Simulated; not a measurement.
## Worked sum: reaction energy

We look at the reaction energy. Reaction: SnO (P4/nmm) → 1/2 SnO2 (rutile) + 1/2 Sn (white tin). Negative: the products are lower in energy.

SnO2 (rutile, P4₂/mnm), 6 atoms in the cell. Conventional cell: a = b = 4.793 Å, c = 3.230 Å, α = β = γ = 90.00°.

SnO (P4/nmm), 4 atoms in the cell; metallic (partly filled levels) with PBE. Conventional cell: a = 3.8360 Å, b = 3.8360 Å, c = 4.7584 Å, α = 90.00°, β = 90.00°, γ = 90.00°.

Setting: static, neutral cells (PAW) whose structures rest at the PBE+D3(BJ) level. The program runs with its PAW set soft_1. Other levels take these structures. The lattices are those relaxed with PBE+D3(BJ), so at other levels the solids can be strained, which adds to the spread. A dispersion term (D3(BJ), or D4 for r2SCAN) was computed beside these levels and is taken off wherever the name lacks it. The runs are scalar-relativistic, without spin-orbit coupling.

Total energies of the cells in eV, at zero smearing width. They compare only within one column; the weights balance every element.

```tsv
cell	atoms	weight	PBE	RPBE
SnO2 (rutile)	6	+1	-14318.14027	-14342.09303
Sn (white tin)	2	+1	-12048.48180	-12065.55572
SnO (P4/nmm)	4	−2	-13183.54051	-13204.08176
```

PBE: (-14318.14027) + (-12048.48180) − 2 × (-13183.54051) = 0.459 eV; dividing by 4 gives 0.11 eV.

RPBE: (-14342.09303) + (-12065.55572) − 2 × (-13204.08176) = 0.515 eV; dividing by 4 gives 0.13 eV.

What follows from the PBE value: Per mole of the reaction as written, 0.115 eV × 96.485 = 11.1 kJ.
